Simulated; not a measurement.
Take BN in the h-BN type structure (space group P6_3/mmc, No. 194; a = 2.5064 Å, c = 6.6147 Å; layered, stacked along the Cartesian z axis) as the base. Axes: x lies along a and z along c of the hexagonal cell.

Method: plane-wave PAW DFT at the PBE-D3(BJ) level (unnamed code 420 eV), no spin-orbit coupling.

Base values:

```
Quantity                          Value
-----------------------------  --------
Shortest interatomic distance   1.447 Å
Pressure                       0.00 GPa
```

It is then changed as follows: uniaxial strain ε_yy = −0.84 %, all other strain components held at zero; the atoms relax in the strained cell.

What happens to the energy relative to the base, shortest interatomic distance and pressure?

The energy goes up by 1.8 meV/atom; the shortest interatomic distance decreases by 0.009 Å to 1.438 Å; the pressure (mean of the normal stresses, compression positive) goes from zero to 3.08 GPa.

No phonon test of stability was made.
